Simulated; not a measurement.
Consider Pb in the fcc (Cu type) structure (space group Fm-3m, No. 225; a = 5.040 Å; relaxed with 0.1 eV smearing). Axes: x, y, z lie along the cube axes.

Calculations: PBE (PAW; 420 eV plane waves; without spin-orbit coupling).

Strains are applied to the cell and any free atomic positions relax; under biaxial strain the out-of-plane vector relaxes too.

One change was made to it. Results:

The energy rises by 2.1 meV/atom; the band gap remains zero.

### Question
Which change produced these results?
A) biaxial strain +2.00 %, plane normal [001], relaxed out of plane
B) biaxial strain +0.50 %, plane normal [001], relaxed out of plane
C) biaxial strain −2.50 %, plane normal [001], relaxed out of plane
D) biaxial strain +3.00 %, plane normal [001], relaxed out of plane

### Answer
A, biaxial strain +2.00 %, plane normal [001], relaxed out of plane. For comparison, the energy relative to the base in the other runs: biaxial strain +3.00 %, plane normal [001], relaxed out of plane gives +4.6 meV/atom; biaxial strain −2.50 %, plane normal [001], relaxed out of plane gives +4.0 meV/atom; biaxial strain +0.50 %, plane normal [001], relaxed out of plane gives +0.1 meV/atom.

No phonon test of stability was made.
